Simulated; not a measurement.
NbB2 (P6/mmm), PBEsol, DFPT electron-phonon coupling, linearised Boltzmann equation run with an electronic-structure code: λ = 0.687, ħω_log = 32.8 meV.

**Question.** Evaluate Tc = (ω_log/1.2) exp[−1.04(1+λ)/(λ − μ*(1+0.62λ))] at μ* = 0.12 and set it beside the Eliashberg results.

**Answer.** ω_log = 381 K and the exponent is −3.40, so Tc ≈ 10.6 K. With Allen and Dynes's correction factors the run gives 11.0 K; the anisotropic Eliashberg equations give Tc 10.2 K (μ* referred to 46 meV).

A metal at this level (no band gap). The phonons are harmonic. Spin-orbit coupling is left out. Halving the electron mesh (32x32x24) moves the coupling by 0.2 %, Tc by up to 3 %. Smearing 0.20 eV; phonons on a 5x5x4 q mesh, which this run doesn't test.
